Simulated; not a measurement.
## Sn under a change: 7 layers

The reference is Sn in the diamond structure (space group Fd-3m, No. 227; a = 6.541 Å). Axes: x, y, z lie along the cube axes.

Perturbation: a free-standing slab of 7 layers (14 atoms, 2 a layer) is cut normal to [110], with 15 Å of vacuum and the in-plane cell held at bulk.

Calculations: Kohn–Sham DFT with the PBEsol functional, run with PAW and 420 eV plane waves, no spin-orbit coupling, earlier PAW set. Settings: 10×7×1 k-points, 0.05 eV Fermi–Dirac smearing, for the changed cell.

The shortest interatomic distance shrinks by 0.011 Å to 2.821 Å and the band gap is still zero. The excess energy per area of both faces (slab less bulk energy over the cell's area: twice a surface energy) is 1.8 J/m² (uncertain by up to 0.07 J/m²) and the change of the spacing d12 from its bulk value of 2.313 Å comes out as +1.0 %.

Cost of the whole job for the changed cell (relaxation, final SCF and bands): about 15 core-minutes (a rough figure).

Slab and bulk use different k-meshes, which limits the precision of the excess energy. The relaxation kept the symmetry of the cut slab: the two atoms of each surface layer stay at the same height, so buckling and larger reconstructions, which could lower the energy and change d12, were not tried. No phonon test of stability was made.
